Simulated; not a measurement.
Direct exchange of Ag with a neighbouring vacancy in fcc Cu, neutral cell

Defect migration in fcc Cu: Ag-vacancy pair (Ag on one host Cu site, one Cu site vacant), neutral cell. The numbers are results of PBE, PAW (plane waves to 420 eV), not measurements.

Cell of 32 host sites held at the relaxed PBE lattice; a 2×2×2 k-point mesh shifted by half a step; Fermi-Dirac width 0.10 eV, spin-restricted; finite-size errors left in. Energies are static. Forms of the defect that were not tried may lie lower.

Barriers: single points on a 4×4×4 k-point mesh shifted by half a step at the bands' geometries (they differ from the bands' own by up to 0.19 eV, and are uncertain by about as much).

```tsv
Route	Start site over the lowest site run (eV)	Hop (Å)	Forward barrier (eV)	Backward barrier (eV)	Neighbours at the start	Neighbours at the saddle	Saddle order	Forward, on the band's own sampling (eV)
direct exchange of Ag with the vacancy (Ag-vacancy distance between ideal sites 2.57 Å throughout)	0.00	2.22	0.60	0.60	4 Cu at 2.58, 2 Cu at 2.63, 4 Cu at 2.68, Cu at 2.75 Å	4 Cu at 2.49, 4 Cu at 2.83 Å	not checked, on a symmetry element	0.41
```

Paths come from climbing-image nudged elastic band runs.  A band can be held on a symmetry element, so unchecked saddle points there may be too high.

The whole set of runs took around 0.5 core-hours (rough).
